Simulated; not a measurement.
```xyz
6
Lattice="3.7367 0.0000 0.0000 0.0000 3.7367 0.0000 0.0000 0.0000 6.1627" Properties=species:S:1:pos:R:3 pbc="T T T"
Bi     0.0000     1.8683     4.8582
Bi     1.8683     0.0000     1.3045
O      0.0000     0.0000     0.0000
O      1.8683     1.8683     0.0000
F      1.8683     0.0000     3.9760
F      0.0000     1.8683     2.1867
```

No spin polarisation.

Hole doping at 5.0×10^21 cm⁻³ (0.430 per cell), with a uniform compensating background at fixed cell and a 300 K Fermi–Dirac width.

Computed with plane-wave PAW DFT at the PBEsol level (unnamed code 420 eV), no spin-orbit coupling. k-mesh 13×13×8 (Γ-centred); smearing 0.0259 eV (Fermi–Dirac).

**Question.** Predict the Fermi level from band edge and gap between the host's bands.

**Answer.** The Fermi level relative to the doped band's edge (positive inside the band; to 0.05 eV) comes out as +0.20 eV and the gap between the host's bands is 3.45 eV.

Charged cell with a jellium background: band edges are those of the host's band count, energies are not comparable with the neutral cell, and many-body gap narrowing is missing. With Bi present, leaving out spin-orbit coupling can change the band edges. Stability against distortions was not tested. The cell was made from BiOF (space group P4/nmm, No. 129) by this change: holes 5.0×10^21 cm⁻³.
